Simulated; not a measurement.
Take KTaO3 in the cubic perovskite structure (space group Pm-3m, No. 221; a = 3.9853 Å) as the base.

One thing is altered: Sc takes the place of K on all its sites; the structure is relaxed again.

Levels (PAW): PBEsol (420 eV, scalar-relativistic without spin-orbit coupling); r2SCAN (500 eV, without spin-orbit coupling).

The geometry is relaxed with PBEsol.

```
Quantity                           Result
--------------------------  -------------
PBEsol magnetic state       ferromagnetic
PBEsol pressure                   0.0 GPa
PBEsol largest site moment        0.56 μB
```

Problem. How does going to r2SCAN change the magnetic state, pressure and largest site moment?

Solution. The magnetic state remains ferromagnetic; the pressure goes from zero to 2.2 GPa; the largest site moment goes up by 0.26 μB to 0.82 μB.

Other magnetic orders, which the real material may have, were not ruled out. Single points use the geometry relaxed with PBEsol. Their cutoffs differ, which shifts pressures a little. No phonon test of stability was made. As relaxed here, ScTaO3 is a hypothetical phase, not in the database extracts checked. No Hubbard U is applied, and correlation can decide whether such a compound is a metal.
